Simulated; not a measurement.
Consider a (110) superlattice of 7 layers of Ge and 7 of AlP (both in the zinc blende type), in-plane lattice that of Ge; the cell holds Ge14Al7P7; the substrate's cell, relaxed on its own mesh, departs from cubic by 0.3 %. Offsets are the edge of AlP less that of Ge.

Values marked by level come from PBE (plane waves to 420 eV, PAW); HSE06 (plane waves to 420 eV, PAW); HSE06 with spin-orbit coupling (plane waves to 420 eV, PAW). Geometries and values that name no level are of the first. Values not marked SOC have no spin–orbit coupling; PBE gaps are too small against experiment. Its k-point mesh 8×6×1, Fermi–Dirac width 0.01 eV. HSE06 ran on meshes of its own (4×3×1, 5×4×5, 4×3×4, 4×3×5); its edges and gaps are taken over the mesh and over extra points off it, mostly where PBE has its edges.

### Question
Predict its period, gap and band alignment.

### Answer
- period: 27.62 Å
- in-plane lattice vector: 4.078 Å
- strain of bulk AlP held on this lattice, in plane and along the normal: +4.69 and +4.40 %, then -2.22 %
- PBE gap of the superlattice over the mesh and listed points off it: 0.25 eV
- HSE06 gap of the superlattice over the mesh and listed points off it: 0.85 eV
- HSE06+SOC gap of the superlattice over the mesh and listed points off it: 0.81 eV
- valence offset with the HSE06 line-up: -1.35 eV
- conduction offset with the HSE06 line-up: +0.41 eV
- valence offset (HSE06+SOC): -1.43 eV
- conduction offset (HSE06+SOC): +0.39 eV
- alignment (HSE06+SOC): type I (straddling)
